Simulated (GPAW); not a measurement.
Band structure of Na₂Se (Fm-3m, 3 atoms in the cell).

```
CELL_PARAMETERS angstrom
      0.00000     3.37977     3.37977
      3.37977     0.00000     3.37977
      3.37977     3.37977     0.00000
ATOMIC_POSITIONS crystal
  Na 0.25000 0.25000 0.25000
  Na 0.75000 0.75000 0.75000
  Se 0.00000 0.00000 0.00000
```

Method of the run: PBEsol, GPAW PAW datasets PBEsol (made by gpaw-setup) (plane waves; GPAW).

Settings: mode = pw; ecut = 850 eV; xc = PBEsol; kpts = 7 7 7; mesh shift (steps) = 0 0 0; occupations.name = fermi-dirac; occupations.width = 0.05 eV; nbands = -8; convergence.density = 1e-05 e/electron; convergence.bands = -6; symmetry.symmorphic = false; symmetry.tolerance = 0.0005; maxiter = 120; bandpath_npoints = 40.

The starting cell comes from a database of computed structures (which also holds hypothetical and non-ambient phases and stackings), without a prior relaxation at this level.

Problem. Predict the gap along the standard path and the places of the band edges.

Solution. The gap along the path is 2.02 eV, direct at Γ to within 0.01 eV.

Levels in eV from the top of the valence band on the SCF mesh, bands 7 to 14:
```json
[
 {"point": "Γ", "7": "-10.61", "8": "0.00", "9": "0.00", "10": "0.00", "11": "2.02", "12": "7.05", "13": "7.05", "14": "7.05"},
 {"point": "X", "7": "-10.33", "8": "-1.62", "9": "-0.53", "10": "-0.53", "11": "3.38", "12": "5.35", "13": "8.34", "14": "9.25"},
 {"point": "W", "7": "-10.33", "8": "-1.14", "9": "-1.14", "10": "-0.67", "11": "4.46", "12": "6.57", "13": "6.79", "14": "6.79"},
 {"point": "K", "7": "-10.33", "8": "-1.36", "9": "-1.05", "10": "-0.41", "11": "4.09", "12": "5.94", "13": "7.61", "14": "8.09"},
 {"point": "L", "7": "-10.40", "8": "-1.79", "9": "-0.16", "10": "-0.16", "11": "4.16", "12": "6.26", "13": "6.53", "14": "6.53"},
 {"point": "U", "7": "-10.33", "8": "-1.36", "9": "-1.05", "10": "-0.41", "11": "4.09", "12": "5.94", "13": "7.61", "14": "8.09"}
]
```
